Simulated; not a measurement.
Start from Al in the fcc (Cu type) structure (space group Fm-3m, No. 225; a = 4.014 Å).

The other end (x = 1) is Cu in the fcc (Cu type) structure (space group Fm-3m, No. 225): 11.32 Å³/atom, gap zero.

Level of theory: Kohn–Sham DFT with the PBEsol functional, run with PAW and 420 eV plane waves, no spin-orbit coupling.

For the base:

The shortest interatomic distance is 2.839 Å.

Now apply this change: a fraction x = 0.333 of the Al sites is given to Cu, ordered in a cell of 3 atoms (starting symmetry Immm) and fully relaxed.

Starting cell:

```xyz
3
Lattice="0.0000 -1.9378 -1.9378 -3.8756 0.0000 0.0000 1.9378 3.8756 -1.9378" Properties=species:S:1:pos:R:3 pbc="T T T"
Al     0.0000     0.0000     0.0000
Cu     0.0000     1.9378    -1.9378
Al    -1.9378     0.0000    -1.9378
```

Predict the new mixing energy and shortest interatomic distance.

The mixing energy comes out as -0.06 eV/atom (to 0.01 eV only: unlike meshes or grids); the shortest interatomic distance drops by 0.178 Å (2.839 Å → 2.661 Å).

Each x is one ordered arrangement in a small cell, which overstates ordering effects compared with a random alloy. No symmetry-breaking start was tried, so stability is untested. No spin polarisation for Al2Cu and Cu.
